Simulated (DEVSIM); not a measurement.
Structure: TiN/SiO2/n-Si capacitor, at 250 K.

Layer 1 from the left is SiO2, thickness (nm) 19.0. Layer 2 from the left is Si, thickness (nm) 1000, Nd (cm⁻³) 3.2e17.

Metal gate on the left, work function 4.7 eV. Fixed charge at the semiconductor interface -5.1e11 cm⁻² (in units of +e); no interface traps.

Constants are typed, rounded textbook-type inputs, not results; the design itself was drawn at random and stands for no fabricated device. Values at 300 K; Nc and Nv go as T^1.5, mobilities as T to minus their exponent, the gap by Varshni's rule with the affinity fixed.

SiO2: gap (eV) 9, affinity (eV) 0.9, permittivity 3.9. Si: gap (eV) 1.124, affinity (eV) 4.05, permittivity 11.7, Nc (cm⁻³) 2.86e19, Nv (cm⁻³) 3.1e19, Varshni α (eV/K) 0.000473, Varshni β (K) 636.

Model (solved in DEVSIM): 1D Poisson equation in equilibrium, Boltzmann statistics, complete ionisation; no quantum confinement or tunnelling. Metal contacts follow the ideal Schottky-Mott rule: no Fermi-level pinning, no interface dipoles.

What does the simulation give for the minimum of the low-frequency capacitance, the flat-band voltage?

minimum of the low-frequency capacitance 0.0913 μF/cm²; flat-band voltage 1.01 V.
